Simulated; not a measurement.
**Step by step: surface energy of the Pt(100) slab, the mean of its two faces**

We look at the surface energy of the Pt(100) slab, the mean of its two faces. Reaction: 9 Pt (fcc) → cell A.

A: a slab of Pt (fcc, Fm-3m) cut along (100), 9 atoms, square cell of 2.81 Å (7.9 Å²), symmetry P4/mmm, 15.8 Å thick under 16 Å of vacuum, in-plane vectors held at the crystal's; planes from bottom to top: Pt × 9; all atoms within 0.5 Å of the crystal's sites, so no reconstruction; spin state with PBE: run without spin.

Method: PAW, neutral cells at 0 K with nuclei at rest, on structures from PBE. The program runs with its default PAW set. Other levels take these structures. The lattices are those relaxed with PBE, so at other levels the solids can be strained, which adds to the spread. The PBE runs included a D3(BJ) dispersion term, which is taken off here; the PBEsol runs had none. The runs are scalar-relativistic, without spin-orbit coupling.

Total energies of the cells in eV, at zero smearing width. They compare only within one column; the weights balance every element.

```csv
cell,atoms,weight,PBE,PBEsol
A: Pt(100) slab,9,+1,-112705.31855,-111451.95627
Pt (fcc),1,−9,-12523.01746,-12383.80074
```

PBE: (-112705.31855) − 9 × (-12523.01746) = 1.8386 eV; dividing by 2 × 7.888 Å² and converting at 16.022 J/m² per eV/Å² gives 1.87 J/m².

PBEsol: (-111451.95627) − 9 × (-12383.80074) = 2.2504 eV; dividing by 2 × 7.888 Å² and converting at 16.022 J/m² per eV/Å² gives 2.29 J/m².
